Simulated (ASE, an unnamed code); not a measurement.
One thermal frame of CdGeAs2, cell Cd16Ge16As32, held well above this temperature first [in the CHGNet run: it was liquid; mean temperature 1047 K (target 1020 K); density 4.74 g/cm³, volume +18 % from the start crystal's], 1020 K, computed in the unnamed code (plane waves, PAW) at several levels on the same positions and k-sampling (one point, (1/4, 1/4, 1/4)); no spin polarisation or spin-orbit coupling.

The frame comes from MD with CHGNet (ASE). The base level is PBE (cutoff 420 eV), whose static pressure on this k-sampling is 0.3 GPa. On the run's last frame a denser k-mesh moved the forces by 0.061 eV/Å rms, the static pressure by -0.02 GPa and the free energy by -3 meV/atom, which is about how far such values are converged. CHGNet's forces on these frames are only 0.74 times the DFT ones, so the liquid may hold more strained contacts between atoms than DFT's own dynamics would give at this temperature. That check is the base level's. Differences between levels on one k-sampling err less than the absolute values. Cutoffs of the other levels: 500 eV for r2SCAN, the files' default (420 eV for most) otherwise. Volume per atom 29.30 Å³.

```csv
level,static pressure less the base's (GPa),rms force change from the base (eV/Å),cost
PBE,0,0,(base)
r2SCAN,?,?,very roughly 5 core-minutes
```

What belongs in the gaps?


- r2SCAN, static pressure less the base's (GPa): -1.5
- r2SCAN, rms force change from the base (eV/Å): 0.12

The unnamed code is a first-principles code.
